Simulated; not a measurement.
Take Mg$_{2}$Sn (space group Fm-3m, No. 225; a = 6.746 Å) as the base.

Structures relaxed with PBEsol (plane waves to 420 eV, PAW, no spin-orbit coupling), earlier PAW set.

Base:

Simulated powder pattern, Cu Kα1, λ = 1.54056 Å (kinematic, ideal powder, no thermal factors, no anomalous dispersion; the 14 strongest lines at most, above 2 %, up to 2θ = 90°):

```
2θ (°)  I/Imax (%)    hkl
------  ----------  -----
22.81          100  (111)
26.40           16  (200)
37.69           83  (220)
44.51           50  (311)
46.60          4.7  (222)
54.36           14  (400)
59.70           21  (331)
61.42          6.2  (420)
68.03           28  (422)
72.79           15  (333)
80.48          8.5  (440)
85.00           15  (531)
86.49          3.3  (442)
```

After one change:

Simulated powder pattern, Cu Kα1, λ = 1.54056 Å (kinematic, ideal powder, no thermal factors, no anomalous dispersion; the 14 strongest lines at most, above 2 %, up to 2θ = 90°):

| 2θ (°) | I/Imax (%) |
|---|---|
| 24.00 | 100 |
| 27.79 | 16 |
| 39.70 | 82 |
| 46.93 | 49 |
| 49.15 | 4.6 |
| 57.40 | 13 |
| 63.11 | 20 |
| 64.95 | 6.0 |
| 72.06 | 26 |
| 77.20 | 14 |
| 85.56 | 8.3 |

Question: Which change produced these results?
A) pressure 4.5 GPa
B) pressure 30 GPa
C) pressure 9 GPa
D) pressure −1 GPa

Answer: C, pressure 9 GPa. Its volume per atom is 22.01 Å³ against 25.58 Å³, and its space group is Fm-3m (No. 225).

Load acts through the strain it causes; cell and atoms are relaxed under it. Stability against distortions was not tested. Competing high-pressure phases were not computed.

The program is a quantum-chemistry and plane-wave code.
